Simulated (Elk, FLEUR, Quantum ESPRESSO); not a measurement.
# One structure in several programs: Gd₃Al (Pm-3m, 4 atoms in the cell)

Self-consistent single point.

```
Gd3Al
1.0
    4.69521     0.00000     0.00000
    0.00000     4.69521     0.00000
    0.00000     0.00000     4.69521
Gd Al
3 1
Direct
  0.00000   0.50000   0.50000
  0.50000   0.00000   0.50000
  0.50000   0.50000   0.00000
  0.00000   0.00000   0.00000
```
Moments meant for the start (each program seeds them in its own way; μB, in the order of the atoms Gd Gd Gd Al): 7.0 7.0 7.0 0.0.

All programs got the same cell, k-point mesh and kind of occupations, and the same starting moments (in Elk's words: spinpol = true; swidth = 0.00367493 Ha); potentials, basis and cutoffs are each program's usual ones.

```
code                                                                                                          model  size of the net moment (μB/atom)           cutoff
----------------  -------------------------------------------------------------------------------------------------  --------------------------------  ---------------
Elk               PBEsol, all-electron FP-LAPW, Elk's shipped species files, APW+lo basis with extra local orbitals                              5.56         rgkmax 8
FLEUR                                               PBEsol, all-electron FLAPW (FLEUR), scalar-relativistic valence                              5.57  Kmax 3.8 1/bohr
Quantum ESPRESSO                                               PBEsol, SSSP 1.1.2 efficiency (PBE) pseudopotentials                              3.25            50 Ry
```

The net moments differ, which can mean other magnetic states; other values may part for that reason too.

The spread over the programs that give each value: size of the net moment within 2.32 μB/atom.

The starting cell comes from a database of computed structures (which also holds hypothetical and non-ambient phases and stackings), without a prior relaxation at this level. Its lattice was rescaled by a random factor within 2.5 % of one. On Elk's run: Spin-orbit coupling is off. The magnetic order is the one reached from the typed start; others were not searched systematically. With U or open f shells several self-consistent states can exist. The f electrons are in the valence without U or exact exchange, which can misplace them near the Fermi level. Spin-orbit terms, which matter for f shells, are left out. Values depend on the basis (sphere radii, cutoffs, local orbitals), which need not be converged.

**Question.** Why do the programs differ, and what cannot be compared?

**Answer.** Elk and FLEUR agree on the net moment, while Quantum ESPRESSO converged on another magnetic state from the same intended start. Its net moment is 13.0 μB per cell but its absolute magnetization is 23.75 μB, so part of its spin density points against the rest. Its low moment is therefore no measure of how well its potentials or cutoff describe the ferromagnetic state, and it should be run again from other starting moments before any value is compared. The zero of total energies and Fermi levels follows the potentials and each program's conventions, so they are not compared here. Elk and FLEUR treat all electrons, but the usual bases taken here (sphere radii, linearisation, local orbitals, empty states) were not tested for convergence, so the values are no reference for the others. Site moments depend on each program's spheres or projections; the total moment of the cell does not.

Left out of this page: unnamed code (with a known weakness of the program).
